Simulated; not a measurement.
Levels about the gap of amorphous Si₃₀N₄₅Nb₃ (78 atoms in a cell of 889 Å³, 3.27 g/cm³; zone centre alone, so wide bands show as single levels with stretches between that a denser mesh fills), at the geometry that PBE relaxed, where it gives -0.7 GPa on a denser mesh. The participation number counts the atoms over which a state spreads; weights are charges in smoothed Voronoi cells. The levels come from a single point, so bond lengths are those of that geometry. Method of the levels: PBE, scalar-relativistic without spin-orbit coupling. Sampling: the zone centre alone; Fermi-Dirac width 0.01 eV; collinear spin, started from moments on atoms (at the end a net moment of 0.0 μB, with unpaired spins of both signs, a broken-symmetry state; no other order was tried). In the spin-polarised cell the level spacing at the Fermi energy can part levels of unlike spin. At PBE the levels at both edges of the gap are localised (band-tail or defect states), and the nearest spread-out levels lie 2.5 eV apart at the zone centre.

It comes from a melt-quench run on a machine-learned potential (CHGNet), relaxed afterwards by DFT. N atoms were pushed apart under 1.9 Å during the dynamics, to hinder bonds among them. The hot cell started wider than the set density and was brought back towards it in steps. It is the lowest in DFT energy of 2 quenches. It is a model cell: composition and starting density were chosen by hand, and all elements were melted together. No dispersion term was used. Its density started from a set value of 3.27 and ended at 3.27 g/cm³. Cooling (nominally 450 K/ps over its main leg) ran many orders faster than in experiment, which tends to leave more defects and strain. One small periodic cell is one sample of the glass; other quenches scatter about these values. The volume was held where the preparation left it and the shape relaxed, at a PBE pressure of -0.7 GPa (tension). Stress components on the final sampling reach 0.7 GPa. On a 2×2×2 Γ-centred mesh force components of up to 0.14 eV/Å stay, since the relaxation ran on the zone centre alone.

```
E - E(highest filled), eV  filling  spin  participation number        largest on  weight N  weight Nb  weight Si
-------------------------  -------  ----  --------------------  ----------------  --------  ---------  ---------
-1.26                       filled    dn                   9.7   N, 3 neighbours      0.87       0.04       0.09
-0.55                       filled    up                   7.9   N, 2 neighbours      0.68       0.19       0.13
-0.55                       filled    dn                   7.9   N, 2 neighbours      0.68       0.19       0.13
-0.20                       filled    up                   2.9  Nb, 4 neighbours      0.34       0.59       0.07
-0.16                       filled    dn                   3.1  Nb, 6 neighbours      0.31       0.56       0.13
-0.01                       filled    dn                   7.2   N, 2 neighbours      0.70       0.15       0.16
0.00                        filled    up                   7.6   N, 2 neighbours      0.68       0.17       0.15
0.69                         empty    up                   3.5  Nb, 4 neighbours      0.34       0.55       0.12
0.82                         empty    dn                   5.4  Nb, 6 neighbours      0.34       0.56       0.10
0.91                         empty    up                   3.7  Nb, 6 neighbours      0.29       0.55       0.16
0.96                         empty    dn                   3.3  Nb, 4 neighbours      0.32       0.55       0.13
1.07                         empty    up                   4.5  Nb, 4 neighbours      0.33       0.53       0.14
1.08                         empty    dn                   6.2  Nb, 6 neighbours      0.33       0.56       0.12
1.26                         empty    up                   4.0  Nb, 6 neighbours      0.32       0.57       0.11
```

Most localised among these is the filled level at -0.20 eV, on a Nb atom, which has 4 neighbours (N 1.91 Å, N 1.99 Å, N 2.16 Å, N 2.48 Å).
